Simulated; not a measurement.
```xyz
32
Lattice="16.0000 0.0000 0.0000 0.0000 15.5000 0.0000 0.0000 0.0000 6.3619" Properties=species:S:1:pos:R:3 pbc="T T T"
C      6.5609     7.7500     2.1655
C      6.5618     7.7500     3.7008
C      7.2809     6.5045     4.2516
C      7.2804     6.5037     5.7869
C      7.2809     8.9955     4.2516
C      7.2804     8.9963     5.7869
C      8.0000     7.7500     0.0010
C      8.0000     7.7500     1.5895
C      8.7196     6.5037     2.1655
C      8.7191     6.5045     3.7008
C      8.7196     8.9963     2.1655
C      8.7191     8.9955     3.7008
C      9.4382     7.7500     4.2516
C      9.4391     7.7500     5.7869
H      6.0090     6.8661     1.8107
H      6.0090     8.6339     1.8107
H      5.5171     7.7500     4.0587
H      6.7586     5.5997     3.8937
H      6.2390     6.4677     6.1417
H      7.7700     5.5838     6.1417
H      6.7586     9.9003     3.8937
H      6.2390     9.0323     6.1417
H      7.7700     9.9162     6.1417
H      8.2300     5.5838     1.8107
H      9.7610     6.4677     1.8107
H      9.2414     5.5997     4.0587
H      8.2300     9.9162     1.8107
H      9.7610     9.0323     1.8107
H      9.2414     9.9003     4.0587
H     10.4829     7.7500     3.8937
H      9.9910     6.8661     6.1417
H      9.9910     8.6339     6.1417
```

Calculation: PBE (plane waves to 420 eV, PAW). Mesh 1×1×6. No spin polarisation. It repeats along c; a and b span vacuum. An idealised model, cut from the bulk lattice. Symmetry and one short period hold its shape; lower forms weren't sought.

**Question.** Tabulate the two highest filled and two lowest empty levels along the axis, from the valence top.

**Answer.** 
```tsv
k (2π/c)	v2 (eV)	v1 (eV)	c1 (eV)	c2 (eV)
0.000	-0.20	0.00	–	–
0.042	-0.20	-0.01	–	–
0.083	-0.20	-0.04	–	–
0.125	-0.21	-0.08	–	–
0.167	-0.22	-0.14	–	–
0.208	-0.24	-0.23	–	–
0.250	-0.26	-0.26	–	–
0.292	-0.29	-0.29	–	–
0.333	-0.33	-0.33	–	–
0.375	-0.37	-0.37	–	–
0.417	-0.42	-0.42	–	–
0.458	-0.48	-0.48	–	–
0.500	-0.51	-0.51	–	–
```
A dash stands for levels within 1 eV of the vacuum level or above it.
